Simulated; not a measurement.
## One base run on FeBiO3 (R3c, 10 atoms in the cell) and variants with one or two settings moved

```xyz
10
Lattice="2.7488 1.5870 4.5606 -2.7488 1.5870 4.5606 0.0000 -3.1740 4.5606" Properties=species:S:1:pos:R:3 pbc="T T T"
Fe     0.0000     0.0000     3.0557
Fe     0.0000     0.0000     9.8967
Bi     0.0000     0.0000     6.8264
Bi     0.0000     0.0000    13.6673
O     -2.3328     0.0851     6.1781
O      1.0927    -2.0629     6.1781
O      1.2401     1.9778     6.1781
O      1.5087     0.3907     8.4584
O     -0.4159    -1.5019     8.4584
O     -1.0927     1.1112     8.4584
```
Moments meant for the start (each program seeds them in its own way; μB, in the order of the atoms Fe Fe Bi Bi O O O O O O): 4.0 4.0 0.0 0.0 0.0 0.0 0.0 0.0 0.0 0.0.

Base run A: LDA (PW92)+U, harder PAW files (source: dft) made with PBE, self-consistent single point.

Its settings: basis.ecutwfc = 930 eV; kpoints.mp_grid.grid = 3 3 3; hamiltonian.xc = lda; hamiltonian.pseudopotentials = {kind: paw, source: dft}; hamiltonian.hubbard.sites = [{species: Fe, l: d, u_eff: 5.3}] eV; hamiltonian.hubbard.projectors = ortho-atomic; magnetization.spin_polarized = true; scf.occupations.method = fermi_dirac; scf.occupations.width = 0.02 eV.

The starting cell comes from a database of computed structures (which also holds hypothetical and non-ambient phases and stackings), without a prior relaxation at this level. Its lattice was rescaled by a random factor within 2.5 % of one. Spin-orbit coupling is off. All runs are ferromagnetic, as started, whereas real BiFeO3 is antiferromagnetic (locally G-type), so the gap and the other values here are not those of its ground state; other orders were not searched. With U or open f shells several self-consistent states can exist. The program warned that, by what it read of turns of the moments, another magnetic order lies lower. In the base run, with a pressure of about 5 GPa the cell is away from its equilibrium volume at this level. The program's pressure includes its estimate of the finite-basis (Pulay) stress.

ΔF is the free energy per atom less that of run A. 

These are the values that this program gave, and no reference: magnets with a U can end in a higher state.

Runs:
- B: 1 x 2 x 1 supercell, mesh divided and rounded up; kpoints.mp_grid.grid: 3 3 3 → 3 2 3
- C: scf.convergence.dr2_threshold: default (1e-07 eV) → 1e-08 eV
- D: kpoints.mp_grid.shift: default → 0.5 0.5 0.5
- E: scf.eigensolver.kind: default (the program chose band_cg) → davidson
- F: scf.mixing.preconditioner: default (the program chose Resta) → kerker

```json
[
 {"run": "A", "ΔF (meV/atom)": "0.00", "pressure (GPa)": "4.64", "largest force (eV/Å)": "0.462", "gap on the mesh (eV)": "1.461", "size of the net moment (μB/atom)": "1.00", "Hubbard energy (eV/atom)": "0.361", "k-points": "6", "valence electrons": "114"},
 {"run": "B", "ΔF (meV/atom)": "0.33", "pressure (GPa)": "4.65", "largest force (eV/Å)": "0.459", "gap on the mesh (eV)": "1.460", "size of the net moment (μB/atom)": "1.00", "Hubbard energy (eV/atom)": "0.361", "k-points": "8", "valence electrons": "228"},
 {"run": "C", "ΔF (meV/atom)": "0.00", "pressure (GPa)": "4.64", "largest force (eV/Å)": "0.462", "gap on the mesh (eV)": "1.461", "size of the net moment (μB/atom)": "1.00", "Hubbard energy (eV/atom)": "0.361", "k-points": "6", "valence electrons": "114"},
 {"run": "D", "ΔF (meV/atom)": "0.55", "pressure (GPa)": "4.67", "largest force (eV/Å)": "0.451", "gap on the mesh (eV)": "1.677", "size of the net moment (μB/atom)": "1.00", "Hubbard energy (eV/atom)": "0.361", "k-points": "6", "valence electrons": "114"},
 {"run": "E", "ΔF (meV/atom)": "0.00", "pressure (GPa)": "4.64", "largest force (eV/Å)": "0.462", "gap on the mesh (eV)": "1.461", "size of the net moment (μB/atom)": "1.00", "Hubbard energy (eV/atom)": "0.361", "k-points": "6", "valence electrons": "114"},
 {"run": "F", "ΔF (meV/atom)": "0.00", "pressure (GPa)": "4.64", "largest force (eV/Å)": "0.462", "gap on the mesh (eV)": "1.461", "size of the net moment (μB/atom)": "1.00", "Hubbard energy (eV/atom)": "0.361", "k-points": "6", "valence electrons": "114"}
]
```

Run D against A: The free energy stays essentially unchanged (within 1 meV/atom), the pressure hardly changes (4.64 to 4.67 GPa), the largest force goes from 0.462 to 0.451 eV/Å, the gap on the mesh goes from 1.461 to 1.677 eV and the size of the net moment stays at 1.00 μB/atom.

Run C against A: The free energy hardly moves (within 1 meV/atom), the pressure stays at 4.64 GPa, the largest force stays at 0.462 eV/Å, the gap on the mesh stays at 1.461 eV and the size of the net moment stays at 1.00 μB/atom.

Run B against A: The free energy stays essentially unchanged (within 1 meV/atom), the pressure moves little (4.64 to 4.65 GPa), the largest force hardly changes (0.462 to 0.459 eV/Å), the gap on the mesh hardly changes (1.461 to 1.460 eV) and the size of the net moment stays at 1.00 μB/atom.

Keys are those of the program.
